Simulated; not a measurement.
```xyz
4
Lattice="2.1011 -5.9139 0.0000 2.1011 5.9139 0.0000 0.0000 0.0000 4.1232" Properties=species:S:1:pos:R:3 pbc="T T T"
Pb     2.1011    -4.4054     3.0924
Pb     2.1011     4.4054     1.0308
S      2.1011    -1.7228     3.0924
S      2.1011     1.7228     1.0308
```

No spin polarisation.

All numbers come from r2SCAN+rVV10/PAW, no spin-orbit coupling, earlier PAW set. Settings: 9×9×8 k-points, 0.05 eV Fermi–Dirac smearing.

Problem. Predict the band gap and gap character.

Solution. The band gap is 1.23 eV and the gap character is indirect, Σ₀–Γ (27 % along) → a point on the line Y–C₀, near Y.

With Pb present, leaving out spin-orbit coupling can change the band edges. Load acts through the strain it causes; cell and atoms are relaxed under it. Stability under load was not tested beyond the relaxation. The cell was made from PbS (space group Cmcm, No. 63; a cell from a computed database, its experimental status unchecked) by this change: uniaxial stress, 2 GPa compression along z. This is not the structure that PbS has at room temperature and ambient pressure.
